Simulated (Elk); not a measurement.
A working Elk input for CoBi (Pm-3m, 2 atoms in the cell) (DFT, PBE, all-electron FP-LAPW, Elk's shipped species files, APW+lo basis with extra local orbitals):

```
tasks
  0

xctype
  20

spinpol
  .true.

reducebf
  0.8

rgkmax
  7.5

gmaxvr
  16.0

nxlo
  2

lorbcnd
  .true.

lmaxi
  2

stype
  1

swidth
  0.00367493

avec
    6.4640519840    0.0000000000    0.0000000000
    0.0000000000    6.4640519840    0.0000000000
    0.0000000000    0.0000000000    6.4640519840

sppath
  './'

atoms
  2   : nspecies
  'Co.in'   : spfname
  1   : natoms; atposl, bfcmt below
  0.0000000000  0.0000000000  0.0000000000    0.0 0.0 -3.0
  'Bi.in'   : spfname
  1   : natoms; atposl, bfcmt below
  0.5000000000  0.5000000000  0.5000000000    0.0 0.0 0.0

ngridk
  7 7 7
```

The run converged in 39 iterations: total energy -625186.8796 eV; Fermi level (on the code's own zero) 8.12 eV; size of the cell's spin moment 1.14 μB; site moments (μB, in the program's spheres or projections) Co -1.22, Bi 0.04. Each of these slips is then made, one at a time, each in a fresh directory that holds only the input and species files:

(1)
```diff
-  0
+  1
```

(2)
```diff
-  1   : natoms; atposl, bfcmt below
+  2   : natoms; atposl, bfcmt below
+  0.4975700000  0.5073080000  0.4875760000    0.0 0.0 0.0
```

Task: Predict the outcome of each change.

Result: 
(1) A restart of the self-consistent run without a saved density. The program stopped before any SCF iteration, with the message: Error(readstate): error opening STATE.OUT.

(2) One atom entered twice. The program stopped before any SCF iteration.
```
Error(checkmt): muffin-tin radius too small for species    2 (Bi)
 Radius :   0.2224372356E-01
```

The starting cell was generated: these elements placed on a structure prototype, without a prior relaxation; it need not be a known phase or ordering of this composition. With one magnetic atom in the cell only a parallel order is possible. Values depend on the basis (sphere radii, cutoffs, local orbitals), which need not be converged.

Left out of this page: 4 runs of the series outside the window shown, repeating another row's setting, or not comparable; 1 run of the series stopped by limits of time or memory.
